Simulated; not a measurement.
B on the C site in 6H silicon carbide (start: the C(h) site; 144-site cell, 2×2×1 shifted sampling). These are PBE, PAW (plane waves to 420 eV) values and carry that method's errors. Total energies of the localised charge states, counted from that of charge 0, and their image corrections (point charge with alignment); the host's valence-band maximum lies at 9.344 eV on the cells' energy zero and its gap is 2.01 eV.

```tsv
charge	moment (μB)	E − E(first) (eV)	correction (eV)
0	1.0	0.000	0.000
−1	not spin-polarised	9.534	0.155
```

**Question.** Derive the transition levels above the valence-band maximum and say which of them are thermodynamic.

**Answer.** A level is the Fermi energy at which two charges have equal formation energy: ε(q/q′) = [E(q′) + corr(q′) − E(q) − corr(q)] / (q − q′) − E_VBM.
ε(0/−1) = [(9.534 + 0.155) − (0.000 + 0.000)] / 1 − 9.344 = 0.35 eV
Thermodynamic levels at least 0.1 eV inside the gap: (0/−1) at 0.35 eV. They hold to tenths of an eV in this cell. Charges with a result: +1, 0, −1. Others weren't obtained, and one of them could lie lower, also by skipping a charge. Charge +1 has its level within 0.1 eV of a band edge or past it. Flagged in the runs: a host whose relaxation on this sampling wasn't shown to rest.
